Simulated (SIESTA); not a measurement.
A relaxation of cell and atoms of TiNi (Pm-3m, 2 atoms in the cell) with SIESTA.

Method of the run: LDA PW92, numerical atomic orbitals DZP, PseudoDojo LDA standard norm-conserving potentials (rewritten from UPF to PSML) run with SIESTA.

```
TiNi
1.0
    2.96088     0.00000     0.00000
    0.00000     2.96088     0.00000
    0.00000     0.00000     2.96088
Ti Ni
1 1
Direct
  0.50000   0.50000   0.50000
  0.00000   0.00000   0.00000
```

Reference input (self-consistent single point, DFT, LDA PW92, numerical atomic orbitals DZP, PseudoDojo LDA standard norm-conserving potentials (rewritten from UPF to PSML)): XC.functional = LDA; XC.authors = PW92; potentials = PseudoDojo LDA standard; PAO.BasisSize = DZP; PAO.EnergyShift = 0.01 Ry; MeshCutoff = 300 Ry; kgrid.MonkhorstPack = 9 9 9; OccupationFunction = MP; OccupationMPOrder = 0; ElectronicTemperature = 0.1 eV; MaxSCFIterations = 150; SCF.Mixer.Method = Pulay. This run's input differs from it in these lines:

```diff
@@ -42,2 +42,7 @@
 Diag.ParallelOverK           true
+MD.TypeOfRun                 CG
+MD.Steps                     40
+MD.MaxForceTol               0.02 eV/Ang
+MD.VariableCell              true
+MD.MaxStressTol              0.05 GPa
 WriteForces                  true
```

Log, with long lists cut:

```
        iscf     Eharris(eV)        E_KS(eV)     FreeEng(eV)     dDmax    Ef(eV) dHmax(eV)
   scf:    1    -6066.245515    -6143.043450    -6143.072831  1.141052 -2.901280 38.085688
   scf:    2    -6049.582607    -6148.512718    -6148.522033  1.145574 -4.667128 31.485414
   scf:    3    -6184.788782    -6170.135084    -6170.148321  0.286940 -4.723994 12.062370
   scf:    4    -4949.925722    -5789.473112    -5789.505348  1.503957 -3.726726103.791270
   scf:    5    -6053.173177    -6166.073664    -6166.085394  1.470973 -4.811555 17.348151
   [... 13 lines left out ...]
   scf:   19    -6175.968812    -6175.968816    -6175.987642  0.000130 -5.048839  0.003422
   scf:   20    -6175.968803    -6175.968812    -6175.987640  0.000172 -5.048859  0.008249
   scf:   21    -6175.968817    -6175.968815    -6175.987643  0.000104 -5.048894  0.000053
   scf:   22    -6175.968815    -6175.968815    -6175.987643  0.000001 -5.048893  0.000028
SCF Convergence by DM+H criterion
max |DM_out - DM_in|         :     0.0000006368
max |H_out - H_in|      (eV) :     0.0000283243
SCF cycle converged after 22 iterations

Using DM_out to compute the final energy and forces

siesta: E_KS(eV) =            -6175.9688

siesta: E_KS - E_eggbox =     -6175.9688

siesta: Atomic forces (eV/Ang):
     1   -0.000000   -0.000000   -0.000000
     2   -0.000000   -0.000000   -0.000000
   Tot   -0.000000   -0.000000   -0.000000
   Max    0.000000
   Res    0.000000    sqrt( Sum f_i^2 / 3N )
   Max    0.000000    constrained

Stress tensor Voigt[x,y,z,yz,xz,xy] (kbar):      120.75      120.75      120.75       -0.00       -0.00       -0.00
(Free)E + p*V (eV/cell)    -6177.9439
Target enthalpy (eV/cell)    -6175.9876

siesta: Stress tensor (static) (eV/Ang**3):
   [... lines left out ...]
siesta: Pressure (static):       -120.74902929  kBar
siesta: Pressure (total):       -120.74902929  kBar
No target stress found, assuming hydrostatic MD.TargetPressure.
Target stress (kBar)
outcell: Cell volume (Ang**3)        :     24.4334
        iscf     Eharris(eV)        E_KS(eV)     FreeEng(eV)     dDmax    Ef(eV) dHmax(eV)
siesta: Pressure (static):         -0.03764305  kBar
siesta: Pressure (total):         -0.03764305  kBar
outcell: Cell volume (Ang**3)        :     24.4334
siesta: FreeEng =     -6176.051799
   [... lines left out ...]
siesta:     0.000023    0.000000    0.000000
siesta:     0.000000    0.000023    0.000000
siesta:     0.000000    0.000000    0.000024

siesta: Cell volume =         24.433387 Ang**3

siesta: Pressure (static):
siesta:                Solid            Molecule  Units
siesta:          -0.00000026         -0.00000001  Ry/Bohr**3
siesta:          -0.00002349         -0.00000095  eV/Ang**3
siesta:          -0.03764305         -0.00151698  kBar
```

The run converged. 

Summary of the result:
```
Property                                                                                                  Value
------------------------------------  -------------------------------------------------------------------------
Free energy E − TS                                                                                -6176.0518 eV
Fermi level (on the code's own zero)                                                                   -5.14 eV
Pressure                                                                                               0.00 GPa
Largest force (vector length)                                                                        0.001 eV/Å
Final cell                            a = 2.902 Å, b = 2.902 Å, c = 2.902 Å, α = 90.00°, β = 90.00°, γ = 90.00°
Final volume per atom                                                                                  12.22 Å³
Relaxation steps                                                                                              8
```

The starting cell comes from a database of computed structures (which also holds hypothetical and non-ambient phases and stackings), without a prior relaxation at this level. Its lattice was rescaled by a random factor within 2.5 % of one. This cubic B2 cell is the high-temperature phase (austenite) of TiNi. The symmetric two-atom start keeps it cubic, so the relaxation can't reach the lower-energy martensite. Spin polarisation is off. Values carry the incompleteness of an atom-centred basis.

Cost on one core of a shared machine: roughly 4 min.
